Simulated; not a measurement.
Reference: AlN (P6_3mc), PBE with spin-orbit coupling, rigid bands (plane waves, PAW); axes and stresses refer to this cell.

```xyz
4
Lattice="3.1138 0.0000 0.0000 -1.5569 2.6966 0.0000 0.0000 0.0000 4.9837" Properties=species:S:1:pos:R:3 pbc="T T T"
Al     0.0000     1.7977    -0.0174
Al     1.5569     0.8989     2.4745
N      0.0000     1.7977     1.8863
N      1.5569     0.8989     4.3781
```

The hole mass along z is 0.42 mₑ. The Seebeck coefficient, p-type 1e19 cm⁻³ is 375 μV/K and the electron conductivity mass is 0.31 mₑ.

| Change | hole mass along z | Seebeck coefficient, p-type 1e19 cm⁻³ | electron conductivity mass |
|---|---|---|---|
| hydrostatic pressure of -4.5 GPa (compression positive) | 0.43 mₑ | 377 μV/K | 0.30 mₑ |
| hydrostatic pressure of 18 GPa (compression positive) | 0.39 mₑ | 369 μV/K | 0.34 mₑ |
| hydrostatic pressure of 27 GPa (compression positive) | 0.38 mₑ | … | … |
| hydrostatic pressure of 4.5 GPa (compression positive) | … | 373 μV/K | 0.32 mₑ |

Some entries are withheld; supply them.


- hydrostatic pressure of 27 GPa (compression positive), Seebeck coefficient, p-type 1e19 cm⁻³: 365 μV/K
- hydrostatic pressure of 27 GPa (compression positive), electron conductivity mass: 0.47 mₑ
- hydrostatic pressure of 4.5 GPa (compression positive), hole mass along z: 0.41 mₑ

Masses are for dilute carriers at 300 K, harmonic means over directions unless an axis is named. Seebeck coefficients are for the stated density at 300 K, with one relaxation time for all states and whether or not that doping can be reached. Stresses and pressures are the targets of the relaxation.  The structure type is held under load, also where the real crystal would transform.
